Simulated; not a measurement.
Structures of equal composition on the (100) surface of rock-salt TiN: a layer of Pt, one atom over each N; a layer of Pt, one atom over each Ti. The slabs share one bottom face, and each structure is named by its start. These are constructed structures in small cells; real faces may alloy, dewet or reconstruct in larger ones, and not all known structures of the face are among them. Slabs of about 13 Å with all that they carry, Fermi-Dirac smearing of 0.1 eV. Bottom of the slabs: a bare face, its two planes held. Relaxed from the named starts with such symmetry as they have, on meshes of like density; energies extrapolated to zero smearing; no spin-orbit coupling, no U. Spin-polarised runs, if any, are marked in brackets, and their order is one that fits the cell; the others ran without spin.

Host crystal: rock-salt TiN, a metal or without a clear band gap (PBE).

Calculation: PBE (plane waves to 420 eV, PAW).

**Question.** Put the candidates in order of energy per 1x1 cell, lowest first, for PBE.

**Answer.** a layer of Pt, one atom over each Ti (0.000 eV), a layer of Pt, one atom over each N (0.244 eV)
